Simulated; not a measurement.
MgO2H2 (P-3m1, No. 164) was calculated with Hartree–Fock (PAW).

Run with plane-wave cutoff 460 eV, 9×9×6 k mesh (along the axes of the cell as run), Fermi–Dirac smearing 0.01 eV, scalar-relativistic PAW data made under PBE.

Computed at the level's own relaxed cell.

```
MgH2O2
1.0
    1.57131    -2.72158     0.00000
    1.57131     2.72158     0.00000
    0.00000     0.00000     5.30151
Mg H O
1 2 2
Cartesian
  0.00000   0.00000   0.00000
  1.57131   0.90719   1.96939
  1.57131  -0.90719   3.33212
  1.57131   0.90719   1.03499
  1.57131  -0.90719   4.26652
```

### Question
List the 11 lowest band energies at Γ above −25 eV (eV, relative to the valence band maximum), grouping those that round alike.

### Answer
At Γ: -23.75, -22.78, -7.48, -3.88, -0.77 (×2), 0.00 (×2), 14.28, 19.56, 23.05.

Note: the cell is over a tenth larger than the published one (another phase or state, or a fault of the published cell, is possible).
